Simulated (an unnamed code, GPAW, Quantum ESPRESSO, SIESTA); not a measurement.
**Code comparison for AuZn (P1, 2 atoms in the cell)**

Self-consistent single point.

```xyz
2
Lattice="3.1500 0.0000 0.0000 0.0000 3.1500 0.0000 0.0000 0.0000 3.1500" Properties=species:S:1:pos:R:3 pbc="T T T"
Zn     1.5335     1.5650     1.5629
Au     0.0415     0.0100     0.0121
```

Shared settings, as the unnamed code writes them: kpoints.mp_grid.grid = 8 8 8; scf.occupations.method = gaussian; scf.occupations.width = 0.0147 Ry. Potentials and cutoffs stand in the table.

| code | model | pressure (GPa) | largest force (eV/Å) | cutoff |
|---|---|---|---|---|
| Quantum ESPRESSO | PBEsol, PSlibrary ultrasoft (PBE) pseudopotentials | -3.17 | 0.308 | 50 Ry |
| unnamed code | PBEsol, default PAW files made with PBE | -2.29 | 0.300 | 30.9 Ry |
| SIESTA | GGA PBEsol, numerical atomic orbitals DZP, PseudoDojo PBEsol standard norm-conserving potentials (rewritten from UPF to PSML) | -9.24 | 0.430 | grid 400 Ry |
| GPAW | PBEsol, GPAW PAW datasets PBEsol (made by gpaw-setup) | -1.60 | 0.317 | 850 eV |

On the unnamed code's run: spin-orbit coupling is off.

The spread over the programs that give each value: pressure within 7.64 GPa; largest force within 0.130 eV/Å.

SIESTA uses small atom-centred bases, whose incompleteness enters pressures, forces and empty levels differently from a plane-wave cutoff. The unnamed code's pressure is given at a fixed set of plane waves, as the other plane-wave codes print theirs; with its correction for the finite basis it is -2.21 GPa. In the pressure, SIESTA (by 6.94) lies more than 1 GPa from the median of the plane-wave programs. In the force vectors, SIESTA (by 0.122) lies more than 0.08 eV/Å from the median of the plane-wave programs.

The starting cell has typed, rounded lattice constants, without a prior relaxation at this level. Its atoms were displaced at random from the sites of space group no. 221.

Left out of this page: CP2K (unsound by tests on forces, stress, charge or solver warnings); Elk (not drawn, or without a comparable value).

Keys are those of the unnamed code.
